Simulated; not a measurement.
(CaO)5/(CdO)11 rock salt (001) superlattice on CaO

A (001) superlattice of 5 layers of CaO and 11 of CdO (both in the rock salt type), in-plane lattice that of CaO; the cell holds Ca5O16Cd11.

The numbers are results of PBE (plane waves to 420 eV, PAW), not measurements. Scalar-relativistic, without spin–orbit coupling; PBE gaps are too small against experiment. Its k-point mesh 9×9×1, Fermi–Dirac width 0.01 eV.

The period is 37.90 Å and the in-plane lattice vector comes out as 3.416 Å. The strain of bulk CdO held on this lattice, in plane and along the normal is +1.33 %, then -1.41 % and the PBE gap of the superlattice over the mesh and listed points off it is closed, bands overlapping by 0.1 eV.

```xyz
32
Lattice="3.4162 0.0000 0.0000 0.0000 3.4162 0.0000 0.0000 0.0000 37.8957" Properties=species:S:1:pos:R:3 pbc="T T T"
Ca     0.0000     0.0000    -0.0450
O      1.7081     1.7081     0.0070
Ca     1.7081     1.7081     2.3953
O      0.0000     0.0000     2.3910
Ca     0.0000     0.0000     4.8066
O      1.7081     1.7081     4.8066
Ca     1.7081     1.7081     7.2179
O      0.0000     0.0000     7.2222
Ca     0.0000     0.0000     9.6582
O      1.7081     1.7081     9.6062
Cd     1.7081     1.7081    12.0101
O      0.0000     0.0000    12.0121
Cd     0.0000     0.0000    14.3521
O      1.7081     1.7081    14.3475
Cd     1.7081     1.7081    16.7006
O      0.0000     0.0000    16.7015
Cd     0.0000     0.0000    19.0521
O      1.7081     1.7081    19.0521
Cd     1.7081     1.7081    21.4031
O      0.0000     0.0000    21.4033
Cd     0.0000     0.0000    23.7544
O      1.7081     1.7081    23.7544
Cd     1.7081     1.7081    26.1057
O      0.0000     0.0000    26.1056
Cd     0.0000     0.0000    28.4568
O      1.7081     1.7081    28.4568
Cd     1.7081     1.7081    30.8083
O      0.0000     0.0000    30.8073
Cd     0.0000     0.0000    33.1567
O      1.7081     1.7081    33.1613
Cd     1.7081     1.7081    35.4988
O      0.0000     0.0000    35.4968
```
